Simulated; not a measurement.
Consider this model of molten carbon (C64). The frame is taken from the liquid, at a set temperature of 4500 K (mean kinetic temperature of the stretch 5072 K), run with the CHGNet potential and a short-range wall. The volume is set by the preparation, not predicted. It is a model cell: composition and starting density were chosen by hand, and all elements were melted together. Levels lie close to the Fermi energy in this frame, and no moments were tried. The stretch lasted under a few ps.

```yaml
crystal:
  lattice:
    - [8.79390, 0.00000, 0.00000]
    - [0.00000, 8.79390, 0.00000]
    - [0.00000, 0.00000, 8.79390]
  atoms:
    - { symbol: C, position: [0.04565, 0.39556, 0.86974] }
    - { symbol: C, position: [0.57006, 0.45903, 0.57713] }
    - { symbol: C, position: [0.54525, 0.52943, 0.27397] }
    - { symbol: C, position: [0.40038, 0.62396, 0.57662] }
    - { symbol: C, position: [0.19419, 0.78482, 0.87439] }
    - { symbol: C, position: [0.63963, 0.13296, 0.82879] }
    - { symbol: C, position: [0.62356, 0.80271, 0.42586] }
    - { symbol: C, position: [0.75344, 0.90489, 0.50860] }
    - { symbol: C, position: [0.36033, 0.80504, 0.19141] }
    - { symbol: C, position: [0.80222, 0.26586, 0.52355] }
    - { symbol: C, position: [0.22243, 0.93304, 0.66927] }
    - { symbol: C, position: [0.14732, 0.58599, 0.32928] }
    - { symbol: C, position: [0.56007, 0.69057, 0.61836] }
    - { symbol: C, position: [0.28430, 0.37135, 0.49371] }
    - { symbol: C, position: [0.58923, 0.66121, 0.27037] }
    - { symbol: C, position: [0.96881, 0.89623, 0.66559] }
    - { symbol: C, position: [0.35373, 0.22266, 0.64593] }
    - { symbol: C, position: [0.01047, 0.30797, 0.14015] }
    - { symbol: C, position: [0.99757, 0.24290, 0.97396] }
    - { symbol: C, position: [0.94537, 0.96545, 0.10751] }
    - { symbol: C, position: [0.31774, 0.06185, 0.97257] }
    - { symbol: C, position: [0.17288, 0.53195, 0.48067] }
    - { symbol: C, position: [0.53874, 0.26362, 0.81609] }
    - { symbol: C, position: [0.33793, 0.00969, 0.80567] }
    - { symbol: C, position: [0.18113, 0.14757, 0.41015] }
    - { symbol: C, position: [0.52639, 0.36976, 0.91955] }
    - { symbol: C, position: [0.28694, 0.88506, 0.50036] }
    - { symbol: C, position: [0.44726, 0.68563, 0.17095] }
    - { symbol: C, position: [0.81344, 0.75578, 0.14690] }
    - { symbol: C, position: [0.01270, 0.61449, 0.28621] }
    - { symbol: C, position: [0.40247, 0.45372, 0.57766] }
    - { symbol: C, position: [0.17781, 0.67163, 0.00628] }
    - { symbol: C, position: [0.81051, 0.90041, 0.23002] }
    - { symbol: C, position: [0.01262, 0.48540, 0.15798] }
    - { symbol: C, position: [0.28348, 0.70503, 0.51489] }
    - { symbol: C, position: [0.87573, 0.70616, 0.32258] }
    - { symbol: C, position: [0.10148, 0.84238, 0.73537] }
    - { symbol: C, position: [0.92464, 0.00145, 0.80311] }
    - { symbol: C, position: [0.32405, 0.88595, 0.92036] }
    - { symbol: C, position: [0.22927, 0.99821, 0.09895] }
    - { symbol: C, position: [0.25894, 0.54439, 0.01004] }
    - { symbol: C, position: [0.93982, 0.07630, 0.93380] }
    - { symbol: C, position: [0.75596, 0.70660, 0.87646] }
    - { symbol: C, position: [0.86094, 0.29646, 0.67496] }
    - { symbol: C, position: [0.68909, 0.71716, 0.01235] }
    - { symbol: C, position: [0.96884, 0.39655, 0.72454] }
    - { symbol: C, position: [0.53117, 0.67548, 0.00803] }
    - { symbol: C, position: [0.26434, 0.94610, 0.23585] }
    - { symbol: C, position: [0.09256, 0.90506, 0.09481] }
    - { symbol: C, position: [0.73166, 0.62670, 0.38079] }
    - { symbol: C, position: [0.52689, 0.50780, 0.97471] }
    - { symbol: C, position: [0.01384, 0.55178, 0.97046] }
    - { symbol: C, position: [0.98084, 0.58713, 0.71885] }
    - { symbol: C, position: [0.05518, 0.48786, 0.62123] }
    - { symbol: C, position: [0.25902, 0.01032, 0.38784] }
    - { symbol: C, position: [0.79061, 0.99542, 0.40067] }
    - { symbol: C, position: [0.79802, 0.84565, 0.63369] }
    - { symbol: C, position: [0.90611, 0.64496, 0.86930] }
    - { symbol: C, position: [0.78314, 0.12411, 0.75440] }
    - { symbol: C, position: [0.16103, 0.33392, 0.21132] }
    - { symbol: C, position: [0.24283, 0.23082, 0.54079] }
    - { symbol: C, position: [0.41481, 0.16847, 0.77229] }
    - { symbol: C, position: [0.67132, 0.71635, 0.72858] }
    - { symbol: C, position: [0.76549, 0.15924, 0.43537] }
```

Computed with PBE, scalar-relativistic without spin-orbit coupling (plane waves to 420 eV, PAW). Sampling: one k-point at (1/4, 1/4, 1/4); Fermi-Dirac width 0.1 eV; no spin polarisation. One k-point is coarse where levels lie close to the Fermi energy, as here: forces can move by some tenths of an eV/Å on a denser mesh.

### Question
What static pressure (without the ions' kinetic part) does the frame have on this sampling and cutoff?

### Answer
-7.26 GPa

### Question
Give the DFT forces beside those of the CHGNet potential, and the mean absolute difference of the components.

### Answer

```json
[
 {"atom": "C1", "Fx": "-3.03", "Fy": "-4.26", "Fz": "4.86", "Fx CHGNet": "-2.37", "Fy CHGNet": "-3.22", "Fz CHGNet": "5.19"},
 {"atom": "C2", "Fx": "-1.57", "Fy": "-0.27", "Fz": "-0.02", "Fx CHGNet": "-2.26", "Fy CHGNet": "-0.08", "Fz CHGNet": "-0.09"},
 {"atom": "C3", "Fx": "-2.17", "Fy": "-8.13", "Fz": "1.25", "Fx CHGNet": "-2.52", "Fy CHGNet": "-7.25", "Fz CHGNet": "0.43"},
 {"atom": "C4", "Fx": "2.10", "Fy": "0.00", "Fz": "1.43", "Fx CHGNet": "1.73", "Fy CHGNet": "0.81", "Fz CHGNet": "1.50"},
 {"atom": "C5", "Fx": "-1.43", "Fy": "0.87", "Fz": "1.40", "Fx CHGNet": "0.72", "Fy CHGNet": "0.43", "Fz CHGNet": "1.92"},
 {"atom": "C6", "Fx": "4.09", "Fy": "1.77", "Fz": "-1.72", "Fx CHGNet": "3.71", "Fy CHGNet": "1.64", "Fz CHGNet": "-2.01"},
 {"atom": "C7", "Fx": "0.13", "Fy": "-4.33", "Fz": "3.60", "Fx CHGNet": "0.96", "Fy CHGNet": "-3.55", "Fz CHGNet": "3.26"},
 {"atom": "C8", "Fx": "-5.18", "Fy": "-4.57", "Fz": "-0.55", "Fx CHGNet": "-5.75", "Fy CHGNet": "-3.69", "Fz CHGNet": "-1.75"},
 {"atom": "C9", "Fx": "-2.40", "Fy": "2.79", "Fz": "1.95", "Fx CHGNet": "-2.27", "Fy CHGNet": "3.23", "Fz CHGNet": "2.27"},
 {"atom": "C10", "Fx": "1.13", "Fy": "0.18", "Fz": "2.54", "Fx CHGNet": "1.23", "Fy CHGNet": "0.47", "Fz CHGNet": "1.93"},
 {"atom": "C11", "Fx": "2.32", "Fy": "0.35", "Fz": "-1.55", "Fx CHGNet": "2.64", "Fy CHGNet": "0.15", "Fz CHGNet": "-0.68"},
 {"atom": "C12", "Fx": "1.72", "Fy": "-3.18", "Fz": "2.34", "Fx CHGNet": "2.17", "Fy CHGNet": "-0.73", "Fz CHGNet": "3.03"},
 {"atom": "C13", "Fx": "0.30", "Fy": "-0.61", "Fz": "-1.30", "Fx CHGNet": "0.10", "Fy CHGNet": "-0.49", "Fz CHGNet": "-0.67"},
 {"atom": "C14", "Fx": "-0.62", "Fy": "7.72", "Fz": "1.31", "Fx CHGNet": "-0.56", "Fy CHGNet": "8.11", "Fz CHGNet": "-0.06"},
 {"atom": "C15", "Fx": "1.19", "Fy": "6.83", "Fz": "2.68", "Fx CHGNet": "2.97", "Fy CHGNet": "7.29", "Fz CHGNet": "2.88"},
 {"atom": "C16", "Fx": "-4.77", "Fy": "1.77", "Fz": "5.36", "Fx CHGNet": "-5.78", "Fy CHGNet": "0.26", "Fz CHGNet": "5.42"},
 {"atom": "C17", "Fx": "-0.20", "Fy": "-1.49", "Fz": "1.35", "Fx CHGNet": "-0.04", "Fy CHGNet": "-1.30", "Fz CHGNet": "0.73"},
 {"atom": "C18", "Fx": "2.94", "Fy": "2.21", "Fz": "0.09", "Fx CHGNet": "2.94", "Fy CHGNet": "1.08", "Fz CHGNet": "-1.10"},
 {"atom": "C19", "Fx": "-0.15", "Fy": "2.29", "Fz": "0.03", "Fx CHGNet": "0.24", "Fy CHGNet": "1.46", "Fz CHGNet": "0.64"},
 {"atom": "C20", "Fx": "0.02", "Fy": "-1.18", "Fz": "0.10", "Fx CHGNet": "0.02", "Fy CHGNet": "-1.02", "Fz CHGNet": "-1.18"},
 {"atom": "C21", "Fx": "-1.44", "Fy": "-2.71", "Fz": "1.91", "Fx CHGNet": "-0.72", "Fy CHGNet": "-3.64", "Fz CHGNet": "-0.20"},
 {"atom": "C22", "Fx": "0.60", "Fy": "-1.23", "Fz": "1.21", "Fx CHGNet": "1.40", "Fy CHGNet": "-3.04", "Fz CHGNet": "2.03"},
 {"atom": "C23", "Fx": "2.24", "Fy": "-5.45", "Fz": "2.14", "Fx CHGNet": "1.31", "Fy CHGNet": "-3.86", "Fz CHGNet": "1.25"},
 {"atom": "C24", "Fx": "-1.26", "Fy": "1.33", "Fz": "-0.25", "Fx CHGNet": "-0.20", "Fy CHGNet": "0.81", "Fz CHGNet": "-1.06"},
 {"atom": "C25", "Fx": "1.44", "Fy": "0.02", "Fz": "1.48", "Fx CHGNet": "1.17", "Fy CHGNet": "-0.35", "Fz CHGNet": "0.49"},
 {"atom": "C26", "Fx": "0.60", "Fy": "7.13", "Fz": "2.34", "Fx CHGNet": "0.20", "Fy CHGNet": "5.05", "Fz CHGNet": "1.93"},
 {"atom": "C27", "Fx": "-2.75", "Fy": "0.78", "Fz": "3.91", "Fx CHGNet": "-2.43", "Fy CHGNet": "-1.42", "Fz CHGNet": "4.61"},
 {"atom": "C28", "Fx": "2.31", "Fy": "2.47", "Fz": "-2.59", "Fx CHGNet": "2.11", "Fy CHGNet": "1.41", "Fz CHGNet": "-1.88"},
 {"atom": "C29", "Fx": "-3.30", "Fy": "1.35", "Fz": "0.88", "Fx CHGNet": "-2.21", "Fy CHGNet": "1.95", "Fz CHGNet": "2.49"},
 {"atom": "C30", "Fx": "-5.40", "Fy": "-0.34", "Fz": "-3.95", "Fx CHGNet": "-3.46", "Fy CHGNet": "-1.73", "Fz CHGNet": "-3.06"},
 {"atom": "C31", "Fx": "3.20", "Fy": "0.63", "Fz": "-0.86", "Fx CHGNet": "2.88", "Fy CHGNet": "1.13", "Fz CHGNet": "-1.15"},
 {"atom": "C32", "Fx": "-1.48", "Fy": "0.21", "Fz": "-4.75", "Fx CHGNet": "-3.01", "Fy CHGNet": "-1.31", "Fz CHGNet": "-4.04"},
 {"atom": "C33", "Fx": "3.79", "Fy": "1.95", "Fz": "-0.31", "Fx CHGNet": "3.56", "Fy CHGNet": "2.23", "Fz CHGNet": "-1.53"},
 {"atom": "C34", "Fx": "-1.91", "Fy": "-0.20", "Fz": "-2.00", "Fx CHGNet": "-1.23", "Fy CHGNet": "-0.89", "Fz CHGNet": "-2.26"},
 {"atom": "C35", "Fx": "-0.02", "Fy": "0.34", "Fz": "-0.17", "Fx CHGNet": "-0.07", "Fy CHGNet": "1.34", "Fz CHGNet": "-1.23"},
 {"atom": "C36", "Fx": "-1.11", "Fy": "-1.80", "Fz": "-3.55", "Fx CHGNet": "-2.53", "Fy CHGNet": "-1.73", "Fz CHGNet": "-4.05"},
 {"atom": "C37", "Fx": "6.66", "Fy": "-1.64", "Fz": "2.60", "Fx CHGNet": "4.18", "Fy CHGNet": "0.03", "Fz CHGNet": "-0.38"},
 {"atom": "C38", "Fx": "-2.83", "Fy": "1.40", "Fz": "-6.15", "Fx CHGNet": "-3.52", "Fy CHGNet": "3.02", "Fz CHGNet": "-4.22"},
 {"atom": "C39", "Fx": "0.79", "Fy": "0.52", "Fz": "-1.78", "Fx CHGNet": "-0.71", "Fy CHGNet": "1.48", "Fz CHGNet": "-2.02"},
 {"atom": "C40", "Fx": "-2.96", "Fy": "1.82", "Fz": "-7.54", "Fx CHGNet": "-2.60", "Fy CHGNet": "2.09", "Fz CHGNet": "-2.31"},
 {"atom": "C41", "Fx": "-0.12", "Fy": "-0.76", "Fz": "0.69", "Fx CHGNet": "0.71", "Fy CHGNet": "0.00", "Fz CHGNet": "0.52"},
 {"atom": "C42", "Fx": "1.91", "Fy": "2.96", "Fz": "5.22", "Fx CHGNet": "1.93", "Fy CHGNet": "2.30", "Fz CHGNet": "6.11"},
 {"atom": "C43", "Fx": "1.32", "Fy": "-2.13", "Fz": "-2.97", "Fx CHGNet": "0.91", "Fy CHGNet": "-1.75", "Fz CHGNet": "-2.18"},
 {"atom": "C44", "Fx": "-3.71", "Fy": "-4.69", "Fz": "-2.60", "Fx CHGNet": "-3.90", "Fy CHGNet": "-5.05", "Fz CHGNet": "-2.17"},
 {"atom": "C45", "Fx": "0.26", "Fy": "0.95", "Fz": "2.85", "Fx CHGNet": "1.23", "Fy CHGNet": "1.33", "Fz CHGNet": "2.92"},
 {"atom": "C46", "Fx": "1.72", "Fy": "-1.31", "Fz": "0.75", "Fx CHGNet": "0.91", "Fy CHGNet": "-0.80", "Fz CHGNet": "0.09"},
 {"atom": "C47", "Fx": "-0.47", "Fy": "-3.92", "Fz": "1.97", "Fx CHGNet": "-0.17", "Fy CHGNet": "-3.76", "Fz CHGNet": "2.66"},
 {"atom": "C48", "Fx": "4.61", "Fy": "-4.95", "Fz": "4.00", "Fx CHGNet": "5.38", "Fy CHGNet": "-5.02", "Fz CHGNet": "1.64"},
 {"atom": "C49", "Fx": "-1.09", "Fy": "2.93", "Fz": "1.13", "Fx CHGNet": "-2.56", "Fy CHGNet": "1.95", "Fz CHGNet": "0.62"},
 {"atom": "C50", "Fx": "1.25", "Fy": "3.95", "Fz": "-0.34", "Fx CHGNet": "-0.62", "Fy CHGNet": "3.47", "Fz CHGNet": "-0.92"},
 {"atom": "C51", "Fx": "-0.80", "Fy": "-0.66", "Fz": "-1.68", "Fx CHGNet": "-0.94", "Fy CHGNet": "-0.40", "Fz CHGNet": "-1.13"},
 {"atom": "C52", "Fx": "1.16", "Fy": "-1.28", "Fz": "1.28", "Fx CHGNet": "1.60", "Fy CHGNet": "-0.63", "Fz CHGNet": "2.05"},
 {"atom": "C53", "Fx": "-1.50", "Fy": "0.81", "Fz": "-0.53", "Fx CHGNet": "-1.18", "Fy CHGNet": "0.49", "Fz CHGNet": "-1.07"},
 {"atom": "C54", "Fx": "0.06", "Fy": "6.66", "Fz": "-1.69", "Fx CHGNet": "0.05", "Fy CHGNet": "5.89", "Fz CHGNet": "-1.33"},
 {"atom": "C55", "Fx": "-0.64", "Fy": "-4.05", "Fz": "-0.62", "Fx CHGNet": "-0.70", "Fy CHGNet": "-2.35", "Fz CHGNet": "-0.39"},
 {"atom": "C56", "Fx": "0.77", "Fy": "6.91", "Fz": "-6.46", "Fx CHGNet": "1.66", "Fy CHGNet": "4.66", "Fz CHGNet": "-7.57"},
 {"atom": "C57", "Fx": "2.19", "Fy": "-2.68", "Fz": "3.53", "Fx CHGNet": "3.69", "Fy CHGNet": "-3.94", "Fz CHGNet": "5.23"},
 {"atom": "C58", "Fx": "2.41", "Fy": "-2.15", "Fz": "-2.70", "Fx CHGNet": "2.04", "Fy CHGNet": "-2.95", "Fz CHGNet": "-2.35"},
 {"atom": "C59", "Fx": "0.69", "Fy": "2.02", "Fz": "2.48", "Fx CHGNet": "1.48", "Fy CHGNet": "1.60", "Fz CHGNet": "2.03"},
 {"atom": "C60", "Fx": "-2.27", "Fy": "-0.93", "Fz": "-0.91", "Fx CHGNet": "-3.61", "Fy CHGNet": "0.11", "Fz CHGNet": "-0.78"},
 {"atom": "C61", "Fx": "-1.19", "Fy": "-1.12", "Fz": "-3.10", "Fx CHGNet": "-0.39", "Fy CHGNet": "-1.41", "Fz CHGNet": "-1.22"},
 {"atom": "C62", "Fx": "-2.26", "Fy": "-1.81", "Fz": "-3.73", "Fx CHGNet": "-3.06", "Fy CHGNet": "-1.81", "Fz CHGNet": "-2.35"},
 {"atom": "C63", "Fx": "2.55", "Fy": "3.16", "Fz": "-2.43", "Fx CHGNet": "2.54", "Fy CHGNet": "4.07", "Fz CHGNet": "-4.50"},
 {"atom": "C64", "Fx": "1.53", "Fy": "-3.24", "Fz": "-1.85", "Fx CHGNet": "0.98", "Fy CHGNet": "-2.17", "Fz CHGNet": "-0.96"}
]
```
(forces in eV/Å)
Mean absolute difference 0.783 eV/Å against an r.m.s. DFT component of 2.78 eV/Å.
